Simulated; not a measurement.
Defect calculation: V_Ru+Fe_Ru in hcp Ru

Level of theory: PBE, PAW (plane waves to 420 eV). Cell and caveats: 48-site cell; 4×4×4 shifted k-points; start: the Ru site; Ru 2.66 Å away; no Hubbard U; finite-size errors of tenths of an eV; the relaxation kept the symmetry of the starting site; relaxed from one start, so a lower configuration may exist; flagged in the runs: a host that isn't quite at rest in this cell.

Neighbours after relaxation, in Å: of the emptied site: Ru 2.62, Ru 2.62, Ru 2.63, Ru 2.63, Ru 2.64, Fe 2.66, Ru 2.69, Ru 2.69 (the shell may go on); of the Fe atom: Ru 2.63, Ru 2.63, Ru 2.65, Ru 2.65, Ru 2.65, Ru 2.66, Ru 2.66, Ru 2.71 (the shell may go on).

Formation energies E_f are those of the neutral cell. Chemical conditions: host crystal and elements as references (Δμ(Ru) = 0.00 eV, Δμ(Fe) = 0.00 eV; Fe taken from its element, since no compound that bounds it was computed at this level; only phases computed here count, gases as isolated molecules at 0 K). Reference phases: Fe: bcc Fe, ferromagnetic, Ru: hcp Ru.

The name describes the start; the neighbours show where the atoms ended.

```json
[
 {"charge": "0", "moment (μB)": "1.8", "largest move off a lattice site (Å)": "0.06", "E_f, host crystal and elements as references (eV)": "2.96"}
]
```

The host is a metal, so the moment needn't be a whole number, and the defect has no charge-transition levels.

Starting moments that weren't kept: charge 0 began with 3 μB and ended with 1.8.

Flagged in the runs: a host that isn't quite at rest in this cell.

All states together cost about 2.9 core-hours (a rough figure).
